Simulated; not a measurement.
```
CELL_PARAMETERS angstrom
      4.38145     0.00000     0.00000
     -2.19072     3.79444     0.00000
      0.00000     0.00000    54.07721
ATOMIC_POSITIONS crystal
  Ga 0.00000 0.00000 0.00014
  Sb 0.00000 0.00000 0.05011
  Ga 0.66667 0.33333 0.06684
  Sb 0.66667 0.33333 0.11647
  Ga 0.33333 0.66667 0.13322
  Sb 0.33333 0.66667 0.18320
  Ga 0.66667 0.33333 0.20001
  Sb 0.66667 0.33333 0.24993
  Ga 0.33333 0.66667 0.26674
  Sb 0.33333 0.66667 0.31666
  Ga 0.66667 0.33333 0.33348
  Sb 0.66667 0.33333 0.38344
  Ga 0.33333 0.66667 0.40018
  Sb 0.33333 0.66667 0.44981
  Ga 0.00000 0.00000 0.46655
  Sb 0.00000 0.00000 0.51654
  Ga 0.33333 0.66667 0.53335
  Sb 0.33333 0.66667 0.58326
  Ga 0.00000 0.00000 0.60007
  Sb 0.00000 0.00000 0.64999
  Ga 0.33333 0.66667 0.66681
  Sb 0.33333 0.66667 0.71678
  Ga 0.00000 0.00000 0.73351
  Sb 0.00000 0.00000 0.78314
  Ga 0.66667 0.33333 0.79989
  Sb 0.66667 0.33333 0.84987
  Ga 0.00000 0.00000 0.86668
  Sb 0.00000 0.00000 0.91660
  Ga 0.66667 0.33333 0.93340
  Sb 0.66667 0.33333 0.98333
```

Level of theory: PBE (plane waves to 420 eV, PAW). No spin–orbit coupling; with elements this heavy it can move edges by tenths of an eV. Its k-point mesh 12×12×1, Fermi–Dirac width 0.01 eV.

Question: Which polytype is this, and how does it compare with the cubic form?

Answer: GaSb 15R (hchhh), stacking ACBCBCBABABACAC, hexagonality 80 %, space group R3m (a stacking that need not occur in nature); +10.4 meV/atom against 3C, layer spacing over a = 0.8228 (ideal 0.8165).
